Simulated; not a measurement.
Consider a 10-atom supercell of LiTaO$_{3}$ (space group R3c, No. 161) at its relaxed geometry.

```
LiTaO3
1.0
    5.19098     0.00000     0.00000
   -2.59549     4.49552     0.00000
    0.00000    -2.99701     4.63811
Li Ta O
2 2 6
Cartesian
  2.59549   1.49851   0.54599
  0.00000   0.00000   2.86505
  2.59549   1.49851   4.47001
  0.00000   2.99701   2.15095
  1.96403  -0.04148   3.50588
  4.17304  -1.68016   3.50588
 -0.94609   1.72165   3.50588
  3.61343  -0.18165   1.18682
  0.63146   1.45702   1.18682
 -1.64940   3.22015   1.18682
```

Calculations: unnamed code, PBE, PAW, cutoff 420 eV, scalar-relativistic without spin-orbit coupling, earlier PAW set.

One neutral defect a cell, atoms relaxed at fixed cell.

One change was made to it. Results:

```tsv
quantity	base	after
pressure	0.0 GPa	9.0 GPa
largest displacement of a host atom from its site in the perfect cell	–	0.54 Å
```

Question: Which of these changes matches the shifts?
A) Ta on a Li site (antisite)
B) O vacancy
C) O interstitial (started 1.83 Å from the nearest host atom)
D) Li on a Ta site (antisite)

Answer: A, Ta on a Li site (antisite). For comparison, the pressure in the other runs: O interstitial (started 1.83 Å from the nearest host atom) gives 7.5 GPa; O vacancy gives 0.3 GPa; Li on a Ta site (antisite) gives 4.6 GPa.

The cell is small, so the values are those of an ordered compound at a high defect concentration; dilute-limit values will differ. Starting moments died away, wholly or in part, for Ta on a Li site (antisite) and O vacancy; another magnetic solution may exist.
